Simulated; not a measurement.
The starting structures come from a database of crystals and need not be the phases stable at ambient conditions.

By PBEsol, the system below comes out a metal.

Without scattering a metal conducts by its projected Fermi surface.

Consider the following.

```xyz
3
Lattice="3.1404 0.0000 0.0000 -1.5702 2.7196 0.0000 0.0000 0.0000 5.6162" Properties=species:S:1:pos:R:3 pbc="T T T"
V      0.0000     0.0000     0.0000
S      1.5702     0.9065     4.1494
S      0.0000     1.8131     1.4668
```

Space group of this cell: P-3m1, CdI2 type. The cell was relaxed by PBE-D3(BJ); by PBEsol its mean pressure is -0.9 GPa.

Signs of the converged moments (0: under 0.4 μB), in the order of the atoms: 0 0 0.

The current flows along the normal of the first two printed cell vectors, the (001) plane of the conventional cell. No spin-orbit coupling; the value is a mean over 0.1 eV about the Fermi level. The run is spin-polarised; it started with a moment on V but converged to a non-magnetic state, which was not compared with magnetic ones.

### Question
State the ballistic conductance per area according to PBEsol run with an electronic-structure code.

### Answer
0.44 × 10¹⁵ S/m² for both spins.
